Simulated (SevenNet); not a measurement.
Antifluorite Li2Se

The numbers are results of the machine-learned potential SevenNet-0 (trained on PBE and PBE+U data), not measurements.

Cell (relaxed at this level):

```yaml
crystal:
  lattice:
    - [0.00000, 3.03237, 3.03237]
    - [3.03237, 0.00000, 3.03237]
    - [3.03237, 3.03237, 0.00000]
  atoms:
    - { symbol: Li, position: [0.25000, 0.25000, 0.25000] }
    - { symbol: Li, position: [0.75000, 0.75000, 0.75000] }
    - { symbol: Se, position: [0.00000, 0.00000, 0.00000] }
```

```json
{
 "lattice_parameter_a": "6.065 Å",
 "equilibrium_volume_per_atom": "18.59 Å³/atom"
}
```

Measured, for comparison: lattice constant a 6.002 Å, equilibrium volume per atom 18.02 Å³/atom (temperature not stated, not corrected to a static lattice; as tabulated in Syrotyuk et al. (2015), arXiv:1510.06546). Computed (rounded) less measured: lattice constant a +1.0 %, equilibrium volume per atom +3.2 %.

A machine-learned potential is trained on density-functional data: it inherits that level's misses and adds fitting errors of its own.
